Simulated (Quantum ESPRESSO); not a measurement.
A self-consistent single point of Al₃Sc (P1, 4 atoms in the cell) with Quantum ESPRESSO.

Computed with PBE, GBRV 1.5 ultrasoft (PBE) pseudopotentials (plane waves; Quantum ESPRESSO).

```
Al3Sc
1.0
    4.10000     0.00000     0.00000
    0.00000     4.10000     0.00000
    0.00000     0.00000     4.10000
Sc Al
1 3
Direct
  0.00725   0.99385   0.99336
  0.00388   0.48627   0.50893
  0.48980   0.01470   0.48554
  0.49907   0.50518   0.01217
```

Reference input (self-consistent single point, DFT, PBE, plane waves, GBRV 1.5 ultrasoft (PBE) pseudopotentials): ecutwfc = 50 Ry; ecutrho = 400 Ry; occupations = smearing; smearing = gaussian; degauss = 0.0073499 Ry; potentials = {Sc: sc_pbe_v1.uspp.F.UPF, Al: al_pbe_v1.uspp.F.UPF}; K_POINTS = automatic 6 6 6 0 0 0; conv_thr = 1e-09 Ry; mixing_beta = 0.4. This run's input differs from it in these lines:

```diff
@@ -15,3 +15,3 @@
  smearing = 'gaussian',
- degauss = 0.0073499,
+ degauss = 0.02205,
 /
@@ -30,3 +30,3 @@
 K_POINTS {automatic}
-6 6 6  0 0 0
+7 7 7  0 0 0
 CELL_PARAMETERS {angstrom}
```

Log, with long lists cut:

```
     Self-consistent Calculation

     iteration #  1     ecut=    50.00 Ry     beta= 0.40

     Threshold (ethr) on eigenvalues was too large:
     Diagonalizing with lowered threshold

     total energy              =    -114.57587651 Ry
     estimated scf accuracy    <       0.04278698 Ry

     iteration #  2     ecut=    50.00 Ry     beta= 0.40

     total energy              =    -114.57894617 Ry
     estimated scf accuracy    <       0.01138787 Ry

     iteration #  3     ecut=    50.00 Ry     beta= 0.40

     total energy              =    -114.57926499 Ry
     estimated scf accuracy    <       0.00261777 Ry

   [... 7 blocks of this kind left out ...]

     iteration # 11     ecut=    50.00 Ry     beta= 0.40

     negative rho (up, down):  1.043E-06 0.000E+00

     total energy              =    -114.57950085 Ry
     estimated scf accuracy    <          2.1E-09 Ry

     iteration # 12     ecut=    50.00 Ry     beta= 0.40

     negative rho (up, down):  1.042E-06 0.000E+00
     End of self-consistent calculation

     Number of k-points >= 100: set verbosity='high' to print the bands.

     the Fermi energy is     9.0696 ev

!    total energy              =    -114.57950085 Ry
     estimated scf accuracy    <          6.3E-10 Ry
     smearing contrib. (-TS)   =      -0.00438678 Ry
     internal energy E=F+TS    =    -114.57511407 Ry

     convergence has been achieved in  12 iterations

     negative rho (up, down):  1.042E-06 0.000E+00

     Forces acting on atoms (cartesian axes, Ry/au):

     atom    1 type  1   force =    -0.01807047    0.00526806    0.00776066
     atom    2 type  2   force =    -0.00536465    0.01401780   -0.01019172
     atom    3 type  2   force =     0.01656462   -0.01409105    0.01363213
     atom    4 type  2   force =     0.00687050   -0.00519481   -0.01120108

     Total force =     0.040026     Total SCF correction =     0.000002

     negative rho (up, down):  1.042E-06 0.000E+00
          total   stress  (Ry/bohr**3)                   (kbar)     P=        6.91
   0.00004260  -0.00001744   0.00000319            6.27       -2.57        0.47
  -0.00001744   0.00005620  -0.00001675           -2.57        8.27       -2.46
   0.00000319  -0.00001675   0.00004222            0.47       -2.46        6.21

   JOB DONE.
```

The run converged in 12 iterations. Against the reference run the free energy drops by 10.3 meV/atom, the pressure goes from 0.55 to 0.69 GPa and the largest force stays at 0.660 eV/Å.

The starting cell has typed, rounded lattice constants, without a prior relaxation at this level. Its atoms were displaced at random from the sites of space group no. 221.

Cost on one core of a shared machine: roughly 2 min.
